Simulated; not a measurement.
# C: response to strain

The reference is C in the diamond structure (space group Fd-3m, No. 227; a = 3.572 Å). Axes: x, y, z lie along the cube axes.

Strains are applied to the cell and any free atomic positions relax; under biaxial strain the out-of-plane vector relaxes too; under stress the whole cell relaxes.

Level of theory: PBE (PAW; 420 eV plane waves; no spin-orbit coupling).

Notes on the quantities. energy relative to the base: free energy F.

```json
[
 {"variant": "base", "gap character": "indirect, Γ → Γ–X (71 % along)", "energy relative to the base": "0 meV/atom", "electron mass": "1.7 mₑ along k, 0.29 mₑ across (off the special points)"},
 {"variant": "biaxial strain −4.85 %, plane normal [111], relaxed out of plane", "gap character": "indirect, Γ → F–Γ (17 % along)", "energy relative to the base": "+116 meV/atom", "electron mass": "–"},
 {"variant": "isotropic strain +0.23 %", "gap character": "indirect, Γ → Γ–X (71 % along)", "energy relative to the base": "+0.4 meV/atom", "electron mass": "1.7 mₑ along k, 0.29 mₑ across (off the special points)"},
 {"variant": "isotropic strain +0.33 %", "gap character": "indirect, Γ → Γ–X (71 % along)", "energy relative to the base": "___", "electron mass": "1.7 mₑ along k, 0.29 mₑ across (off the special points)"},
 {"variant": "uniaxial stress, 8 GPa compression along x", "gap character": "indirect, Γ → Γ–M (71 % along)", "energy relative to the base": "+1.1 meV/atom", "electron mass": "1.7 mₑ along k, 0.29 mₑ across (off the special points)"},
 {"variant": "uniaxial stress, 8 GPa tension along x", "gap character": "indirect, Γ → Γ–X (75 % along)", "energy relative to the base": "+1.1 meV/atom", "electron mass": "1.6 mₑ along k, 0.29 mₑ across (off the special points)"}
]
```

Question: What belongs in the blanks?

Answer: 
- isotropic strain +0.33 %, energy relative to the base: +0.7 meV/atom

Masses are band curvatures over ±0.01 Å⁻¹ around the edge. Along k means along the line from Γ to the band edge. Stability under load was not tested beyond the relaxation. Labels are those of the standard path for the cell's own space group.
